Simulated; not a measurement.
Where the default PAW files enter, the runs use the earlier of the program's two default sets.

## Evanescent states of MoSe2 (P6_3/mmc, 6 atoms a cell, 20.0 Å³ an atom, 2 GPa at this level) along the normal of (001)

Level of theory: r2SCAN (plane waves, PAW).

The gap is the functional's own, uncorrected, and κ follows it; spin-orbit coupling is left out. Mid-gap means the computed energy nearest the middle.

Energies count from the valence-band top; κ is the least over a 12×12 mesh across the current.

| E (eV) | κ (1/Å) | where |
|---|---|---|
| 0.04 | 0.103 | Γ |
| 0.10 | 0.182 | Γ |
| 0.17 | 0.233 | off Γ |
| 0.24 | ___ | off Γ |
| 0.32 | ___ | off Γ |
| 0.39 | ___ | off Γ |
| 0.46 | ___ | off Γ |
| 0.53 | ___ | off Γ |
| 0.59 | ___ | off Γ |
| 0.67 | ___ | off Γ |
| 0.73 | ___ | off Γ |
| 0.81 | 0.139 | off Γ |
| 0.88 | 0.112 | off Γ |
| 0.94 | 0.070 | off Γ |

Problem. Fill in the missing entries.

Solution. 
- 0.24, κ (1/Å): 0.229
- 0.32, κ (1/Å): 0.224
- 0.39, κ (1/Å): 0.218
- 0.46, κ (1/Å): 0.210
- 0.53, κ (1/Å): 0.201
- 0.59, κ (1/Å): 0.190
- 0.67, κ (1/Å): 0.176
- 0.73, κ (1/Å): 0.160
